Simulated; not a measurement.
Starting structure for Cu on the 1x1 (10-10) surface of wurtzite AlN (cut with top plane Al + N), one in a 1x1 cell, started at the site 'top N'.

Host crystal: wurtzite AlN, with a band gap (PBE, scalar-relativistic without spin-orbit coupling).

```yaml
crystal:
  lattice:
    - [3.13025, 0.00000, 0.00000]
    - [0.00000, 5.01816, 0.00000]
    - [0.00000, 0.00000, 28.50000]
  atoms:
    - { symbol: Al, position: [0.50000, 0.02241, 0.35083] }
    - { symbol: N, position: [0.50000, 0.37314, 0.34316] }
    - { symbol: Al, position: [0.00000, 0.48987, 0.37024] }
    - { symbol: N, position: [0.00000, 0.87145, 0.37292] }
    - { symbol: Al, position: [0.00000, 0.99850, 0.43815] }
    - { symbol: N, position: [0.00000, 0.37756, 0.43675] }
    - { symbol: Al, position: [0.50000, 0.49439, 0.46754] }
    - { symbol: N, position: [0.50000, 0.87668, 0.46832] }
    - { symbol: Al, position: [0.50000, 0.99439, 0.53246] }
    - { symbol: N, position: [0.50000, 0.37668, 0.53168] }
    - { symbol: Al, position: [0.00000, 0.49850, 0.56185] }
    - { symbol: N, position: [0.00000, 0.87756, 0.56325] }
    - { symbol: Al, position: [0.00000, 0.98987, 0.62976] }
    - { symbol: N, position: [0.00000, 0.37145, 0.62708] }
    - { symbol: Al, position: [0.50000, 0.52241, 0.64917] }
    - { symbol: N, position: [0.50000, 0.87314, 0.65684] }
    - { symbol: Cu, position: [0.50000, 0.87314, 0.72982] }
```

All values below come from PBE (plane waves to 420 eV, PAW).

Slab: 17 atoms, 8.9 Å thick at the start under the adsorbate (thin: gaps and levels are the slab's own); k 6x4x1, smearing 0.01 eV, dipole-corrected; 8 atoms held, the rest relaxed; start symmetry kept, larger cells not searched; spin-polarised, no spin-orbit, no U, no dispersion correction. Held atoms (counted from 1): 1, 2, 3, 4, 5, 6, 7, 8.

Problem. Which atoms move most when this structure relaxes, how far, and what energy is gained?

Solution. the energy falls by 0.39 eV. The run ends with a moment of 0.0 μB a cell. At the end it is bonded to Al + N. In PBE it is, or lies within 0.03 eV of, the lowest of the starts that converged. Moves over a fifth of the largest (Å, atoms counted from 1):

```
atom    Δx     Δy     Δz
----  ----  -----  -----
Cu17  0.00  -0.49  -0.17
Al15  0.00  -0.10   0.16
```

Path of the relaxation:

| step | E − E_final (eV) |
|---|---|
| 1 | 0.388 |
| 2 | 0.183 |
| 3 | 0.043 |
| 4 | 0.013 |
| 5 | 0.002 |
| 6 | 0.000 |
| 7 | 0.000 |
